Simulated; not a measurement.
BaTiO3 (model structure, started from the 2H-BaNiO3 type, P6₃/mmc, No. 194, 10 atoms in the cell), treated with PBEsol (plane waves, PAW).

Numerical settings: plane-wave cutoff 500 eV, 12×12×8 k mesh (along the axes of the cell as run), Fermi–Dirac smearing 0.05 eV, no spin polarisation, scalar-relativistic PAW data made under PBE.

Cell (relaxed at this level):

```cif
data_Ba2O6Ti2
_chemical_formula_sum 'Ba2 Ti2 O6'
_space_group_name_H-M_alt 'P 1'
_space_group_IT_number 1
_cell_length_a 5.72274
_cell_length_b 5.72274
_cell_length_c 5.02891
_cell_angle_alpha 90.000
_cell_angle_beta 90.000
_cell_angle_gamma 120.000
loop_
_space_group_symop_operation_xyz
  'x, y, z'
loop_
_atom_site_label
_atom_site_type_symbol
_atom_site_fract_x
_atom_site_fract_y
_atom_site_fract_z
_atom_site_occupancy
Ba1 Ba 0.33333 0.66667 0.75000 1
Ba2 Ba 0.66667 0.33333 0.25000 1
Ti1 Ti 0.00000 0.00000 0.00000 1
Ti2 Ti 0.00000 0.00000 0.50000 1
O1 O 0.15172 0.30344 0.25000 1
O2 O 0.69656 0.84828 0.25000 1
O3 O 0.15172 0.84828 0.25000 1
O4 O 0.84828 0.69656 0.75000 1
O5 O 0.30344 0.15172 0.75000 1
O6 O 0.84828 0.15172 0.75000 1
```

### Question
What does this level give for the band gap?

### Answer

band gap: 1.65 eV (on the SCF k mesh)

Note: the relaxation could raise the start's symmetry but not lower it, so the cell can be a saddle point.

Spin–orbit coupling is not included.

The computed numbers hold no vibrational or temperature effects.

A model structure was made by putting elements into a prototype or built by hand; it is no filed structure, need not be a known phase, and can be a saddle point held by its symmetry.
